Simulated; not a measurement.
Structure of amorphous indium oxide (In28O42) (periodic cell):

```xyz
70
Lattice="10.1365 0.0000 0.0000 0.0000 10.1365 0.0000 0.0000 0.0000 10.1365" Properties=species:S:1:pos:R:3 pbc="T T T"
In     9.7973     2.6532     0.9100
In     5.8422     2.9378     1.3296
In     1.0081     5.7055     3.0685
In     7.9766     5.4086     1.9381
In     6.5299     5.6076     6.7447
In     2.9086     1.7697     3.8217
In     9.1399     5.7588     8.8134
In     3.2636     5.4475     6.3609
In     2.5047     0.8282     0.1471
In     8.1402     2.6022     7.9060
In     5.0344     6.2169     3.3353
In     3.8345     9.7590     6.7391
In     1.7362     8.1466     4.8554
In     1.7918     7.3403     8.6490
In     5.2882     6.5515     9.7615
In     9.5725     8.7637     0.4286
In     3.0077     4.4259     1.0720
In     7.8966     8.6450     7.7288
In     9.5002     3.7982     5.1558
In     4.6779     2.9414     8.0973
In     6.6598     0.8929     5.7631
In     5.8076     0.0489     9.6725
In     8.2420     7.8442     4.3444
In     0.0344     0.8157     5.6287
In     1.4712     3.3005     8.2210
In     5.1082     9.7503     3.0284
In     2.8894     8.0251     1.6059
In     8.0387     1.0594     2.8348
O      7.9254     3.2072     2.0161
O      3.1247     5.8515     2.5525
O      8.3635     1.9800     4.6917
O      3.2144     3.0480     9.7114
O      8.4407     0.5253     7.0388
O      4.8022     5.2096     8.0131
O      8.3985     4.6723     6.8597
O      1.0778     5.3584     8.2616
O      5.0583     5.4204     5.2218
O      4.9144     8.4861     0.6091
O      3.9942     8.1097     3.5924
O      9.2624     6.5855     0.7832
O      9.5831     0.5461     1.5877
O      7.0757     9.7003     4.0426
O      6.1819     0.8471     1.7238
O      6.9738     6.9781     2.9553
O      2.9517     7.7436     6.9044
O      5.8612     9.6652     7.3472
O      3.0283     3.3480     6.7740
O      7.1043     6.6130     8.6901
O      6.3226     2.7303     6.7672
O      0.0006     2.6282     6.8486
O      7.7614     9.4206     9.6808
O      3.8403     0.6275     8.6562
O      3.1402     6.4430    10.0917
O      2.1063     0.0237     5.5491
O      1.0993     7.8060     2.7900
O      5.8177     5.1519     1.2729
O      9.8248     7.8364     8.4735
O      4.6276     0.8020     4.8399
O      7.3332     7.4508     6.1137
O      6.1835     2.2279     9.4823
O      0.9830     4.1251     1.6494
O      9.8596     8.8767     5.0932
O      3.0981     0.2949     2.1194
O      8.8558     3.7501     9.4983
O      9.1693     5.4038     3.8168
O      1.6460     5.9929     5.1164
O      0.8087     1.7485     9.5228
O      4.0577     3.0859     2.4968
O      0.9389     2.3228     4.2057
O      1.6140     8.9193     0.0412
```

These are PBE, scalar-relativistic without spin-orbit coupling (plane waves to 420 eV, PAW) values and carry that method's errors.

Preparation: random packing, a CHGNet melt and quench, and a DFT relaxation. O atoms were pushed apart under 1.9 Å during the dynamics, to hinder bonds among them. It is the lowest in DFT energy of 2 quenches. It is a model cell: composition and starting density were chosen by hand, and all elements were melted together. No dispersion term was used. Its density started from a set value of 6.20 and ended at 6.20 g/cm³. The simulated quench (nominally 350 K/ps over its main leg) is rapid and tends to freeze in more defects than a deposited or slowly cooled glass has. Values belong to this one cell and scatter from quench to quench. The volume was held where the preparation left it, at a PBE pressure of -1.0 GPa (tension). Stress components on the final sampling reach 2.4 GPa.

Bonds are counted up to In-In 3.12 Å, In-O 2.72 Å, O-O 1.58 Å. Two cations that share two anions don't count as bonded, nor two that share one unless they lie closer than In-In 3.04 Å.

Give the coordination numbers, mean bond lengths and angles.


```
Quantity                                                          Result
---------------------------------  -------------------------------------
Mean coordination of In by anions   5.36 (19 with 5, 8 with 6, 1 with 7)
Mean coordination of O                       3.57 (18 with 3, 24 with 4)
Mean In-O bond                     2.208 Å (spread 0.113 Å, 150 counted)
Bond angle at In                               mean 104.9°, spread 27.8°
Bond angle at O                                mean 110.1°, spread 17.0°
```

List the pairs of like atoms that count as bonded by the rules above.

There are none by these rules.
